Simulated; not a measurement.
Start of a relaxation of (GaAs)6/(InP)6 zinc blende (001) superlattice on GaAs -3.0%:

```xyz
24
Lattice="3.9422 0.0000 0.0000 0.0000 3.9422 0.0000 0.0000 0.0000 36.2435" Properties=species:S:1:pos:R:3 pbc="T T T"
Ga     0.0000     0.0000     0.0000
As     1.9711     0.0000     1.4656
Ga     1.9711     1.9711     2.9312
As     0.0000     1.9711     4.3967
Ga     0.0000     0.0000     5.8623
As     1.9711     0.0000     7.3279
Ga     1.9711     1.9711     8.7935
As     0.0000     1.9711    10.2591
Ga     0.0000     0.0000    11.7247
As     1.9711     0.0000    13.1903
Ga     1.9711     1.9711    14.6558
As     0.0000     1.9711    16.1214
In     0.0000     0.0000    17.6316
P      1.9711     0.0000    19.1863
In     1.9711     1.9711    20.7410
P      0.0000     1.9711    22.2957
In     0.0000     0.0000    23.8504
P      1.9711     0.0000    25.4051
In     1.9711     1.9711    26.9598
P      0.0000     1.9711    28.5145
In     0.0000     0.0000    30.0692
P      1.9711     0.0000    31.6239
In     1.9711     1.9711    33.1786
P      0.0000     1.9711    34.7334
```

These are PBE (plane waves to 420 eV, PAW) values and carry that method's errors. No spin–orbit coupling. Its k-point mesh 8×8×1, Fermi–Dirac width 0.01 eV.

Held fixed: cell quantities a, b, angles; free forces relaxed under 0.02 eV/Å.

### Question
What does it relax into, and how much energy is released?

### Answer
The energy falls by 0.280 eV, and the end has space group Pmm2, which the start had and the run cannot lower.

```xyz
24
Lattice="3.9422 0.0000 0.0000 0.0000 3.9422 0.0000 0.0000 0.0000 36.7026" Properties=species:S:1:pos:R:3 pbc="T T T"
Ga     0.0000     0.0000    -0.0101
As     1.9711     0.0000     1.4624
Ga     1.9711     1.9711     2.9303
As     0.0000     1.9711     4.4012
Ga     0.0000     0.0000     5.8717
As     1.9711     0.0000     7.3423
Ga     1.9711     1.9711     8.8132
As     0.0000     1.9711    10.2837
Ga     0.0000     0.0000    11.7550
As     1.9711     0.0000    13.2257
Ga     1.9711     1.9711    14.6995
As     0.0000     1.9711    16.1545
In     0.0000     0.0000    17.8657
P      1.9711     0.0000    19.4526
In     1.9711     1.9711    21.0425
P      0.0000     1.9711    22.6301
In     0.0000     0.0000    24.2179
P      1.9711     0.0000    25.8053
In     1.9711     1.9711    27.3928
P      0.0000     1.9711    28.9803
In     0.0000     0.0000    30.5677
P      1.9711     0.0000    32.1551
In     1.9711     1.9711    33.7407
P      0.0000     1.9711    35.3435
```
